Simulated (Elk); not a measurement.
A working Elk input for YAgS₂ (R-3m, 4 atoms in the cell) (DFT, revPBE, all-electron FP-LAPW, Elk's shipped species files, default APW+lo basis):

```
tasks
  0

xctype
  21

rmtscf
  0.97

swidth
  0.00367493

maxscl
  100

scale
  13.81461414

avec
    0.2624951524    0.1515516469    0.9529577080
   -0.2624951524    0.1515516469    0.9529577080
    0.0000000000   -0.3031032938    0.9529577080

atoms
  3
  'Y.in'
  1
  0.0000000000  0.0000000000  0.0000000000    0.0 0.0 0.0
  'Ag.in'
  1
  0.5000000000  0.5000000000  0.5000000000    0.0 0.0 0.0
  'S.in'
  2
  0.2667000000  0.2667000000  0.2667000000    0.0 0.0 0.0
  0.7333000000  0.7333000000  0.7333000000    0.0 0.0 0.0

ngridk
  4 4 4
```

The run converged in 17 iterations: free energy E − TS -258573.8878 eV; pressure from finite strains at a fixed basis (rough; not comparable with other codes) 6.70 GPa; top of the valence band (on the code's own zero) 4.73 eV; gap on the k-point mesh 1.58 eV. Each of these slips is then made, one at a time:

(1)
```diff
+
+lmaxo
+  2
```

(2)
```diff
-
-rmtscf
-  0.97
-scale
-  13.81461414
-
-    0.2624951524    0.1515516469    0.9529577080
-   -0.2624951524    0.1515516469    0.9529577080
-    0.0000000000   -0.3031032938    0.9529577080
+    1.9189390838    1.1078994824    6.9664829991
+   -1.9189390838    1.1078994824    6.9664829991
+    0.0000000000   -2.2158005075    6.9664827538
```

Q: What happens in each case?

A: 
(1) Angular cutoffs in an order that the program does not allow or that is too low. The program stopped before any SCF iteration, with the message: Error(readinput): lmaxo < 3 : 2.

(2) Cell lengths in the wrong unit (bohr against Å). The run converged in 69 iterations and did not stop, but it warned that linearisation energies could not be found and that the total charge density was incorrect (off by about 1.8 electrons), so its results are not sound even for the shrunken cell; against the sound input no clean gap remains on the mesh (levels overlap or are partly filled), against 1.58 eV before.

The starting cell was generated: these elements placed on a structure prototype, without a prior relaxation; it need not be a known phase or ordering of this composition. Values depend on the basis (sphere radii, cutoffs, local orbitals), which need not be converged.

Left out of this page: 3 runs of the series outside the window shown, repeating another row's setting, or not comparable.
